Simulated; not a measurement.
Take KNbO₃ (space group P4mm, No. 99; a = 3.9753 Å, c = 4.1075 Å) as the base. Axes: x, y, z lie along a, b, c of the conventional cell.

Method: r2SCAN (PAW, spin-orbit coupling left out).

Strains are applied to the cell and any free atomic positions relax; under biaxial strain the out-of-plane vector relaxes too.

One change was made to it. Results:

| quantity | base | after |
|---|---|---|
| pressure (mean of the normal stresses, compression positive) | 0.00 GPa | -8.29 GPa |
| band gap | 2.00 eV | 1.81 eV |

Task: Name the change that was made.
A) isotropic strain −3.22 %
B) isotropic strain +1.63 %
C) uniaxial strain ε_xx = +5.88 %
D) biaxial strain −3.04 %, plane normal [001], relaxed out of plane

Result: C, uniaxial strain ε_xx = +5.88 %. For comparison, the band gap in the other runs: biaxial strain −3.04 %, plane normal [001], relaxed out of plane gives 2.17 eV; isotropic strain −3.22 % gives 2.21 eV; isotropic strain +1.63 % gives 1.90 eV.

Whether these cells are dynamically stable was not tested. This is not the structure that KNbO3 has at room temperature and ambient pressure.
